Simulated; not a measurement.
## Mg: response to strain

The parent structure is Mg in the hcp (Mg type) structure (space group P6_3/mmc, No. 194; a = 3.1751 Å, c = 5.1628 Å; relaxed with 0.1 eV smearing).

Strains are applied to the cell and any free atomic positions relax.

Calculations: unnamed code, PBEsol, PAW, cutoff 420 eV, no spin-orbit coupling.

Candidates:
(a) isotropic strain −1.00 %
(b) isotropic strain −3.00 %
(c) isotropic strain +0.50 %
(d) isotropic strain +2.00 %

Notes on the quantities. energy relative to the base: free energy F.

### Question
Order them by energy relative to the base, highest first.

### Answer
(b) isotropic strain −3.00 % (+23 meV/atom), (d) isotropic strain +2.00 % (+8.9 meV/atom), (a) isotropic strain −1.00 % (+2.4 meV/atom), (c) isotropic strain +0.50 % (+0.6 meV/atom)

No phonon test of stability was made.
